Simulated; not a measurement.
## Reaction energy: levels of theory

Consider the reaction energy. Reaction: 1/2 Ni (fcc) + NaCl (rock salt) → Na (bcc) + 1/2 NiCl2 (R-3m). Negative: the products are lower in energy.

NiCl2 (R-3m), 3 atoms in the cell; spin state with PBE: net moment 2.0 μB a cell. Conventional cell: a = 3.454 Å, b = 3.454 Å, c = 17.165 Å, α = 90.00°, β = 90.00°, γ = 120.00°.

NaCl (rock salt, Fm-3m), 2 atoms in the cell. Conventional cell: a = 5.5813 Å, b = 5.5813 Å, c = 5.5813 Å, α = 90.00°, β = 90.00°, γ = 90.00°.

Ni (fcc, Fm-3m), 1 atom in the cell; spin state with PBE: net moment 0.6 μB a cell.

Setting: static, neutral cells (PAW) whose structures rest at the PBE+D3(BJ) level. The program runs with its default PAW set. Other levels take these structures, unless marked own geometry. The lattices are those relaxed with PBE+D3(BJ), so at other levels the solids can be strained, which adds to the spread. The d electrons get no Hubbard U. No search over spin orders was made beyond those shown. Where moments are parallel, another order may lie lower.

| Level | value (eV) |
|---|---|
| PBE+D3(BJ) | 2.84 |
| LDA | 2.84 |
| PBEsol | (withheld) |
| RPBE | (withheld) |
| r2SCAN+D4 (own geometry) | 2.60 |

Complete the blanks.


- PBEsol, value (eV): 2.71
- RPBE, value (eV): 2.68

The levels shown span 0.24 eV, from r2SCAN+D4 (own geometry) (2.60) to PBE+D3(BJ) (2.84).
